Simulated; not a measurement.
A 32-atom cell of (Ga,In)As started in the zinc blende structure, site fractions Ga 0.875, In 0.125, short-range order -0.05 in the first shell of the mixed sites (0 is random, a negative value favours unlike neighbours), space group Fmm2 at the end, an ordered arrangement that its symmetry holds. The mixed sublattice has 16 sites.

The mixing enthalpy is taken against the end members in the zinc blende type, relaxed in the same cell and mesh.

Level of theory: PBE (plane waves to 420 eV, PAW). Spin–orbit coupling is left out; PBE gaps are too small against experiment. Its k-point mesh 3×3×3, Fermi–Dirac width 0.01 eV.

```tsv
cell	energy at zero smearing (eV)
GaAs	-138237.745
InAs	-167271.493
Ga7InAs8	-141866.725
```

Question: Work out the mixing enthalpy per mixed site and the interaction parameter Ω of a regular solution.

Answer: With x = 2/16 of the second end member, ΔH = [-141866.725 − 14/16 × (-138237.745) − 2/16 × (-167271.493)] / 16 = 15 meV against the separate end members. Ω = ΔH / x(1 − x) = 136 meV.
